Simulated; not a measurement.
Functionals compared on a constructed model of the (0001) surface of hcp Ru, a pseudomorphic layer of Mg in the host's stacking (bottom of the slab: a bare face, its two planes held), in the program (plane waves, PAW). The structure was relaxed with PBE; the other rows are single points on it. Cutoff 420 eV.

Slab: 7 atoms, 13.3 Å thick at the start with caps and adatoms (thin: gaps and levels are the slab's own); k 16x16x1, smearing 0.1 eV, dipole-corrected; 2 atoms held, the rest relaxed; start symmetry kept, larger cells not searched; no spin, no spin-orbit, no U. In PBE it is, or lies within 0.01 eV a 1x1 cell of, the lowest of the 2 structures of its composition computed so far; subsurface sites and larger cells were not tried. These notes are the PBE run's.

```csv
functional,work function of the top face (eV),rough cost of the single point
PBE,4.17,–
RPBE,[?],roughly 14 core-seconds
```

### Question
Fill in the missing entries.

### Answer

- RPBE, work function of the top face (eV): 4.10

The program is an electronic-structure code.
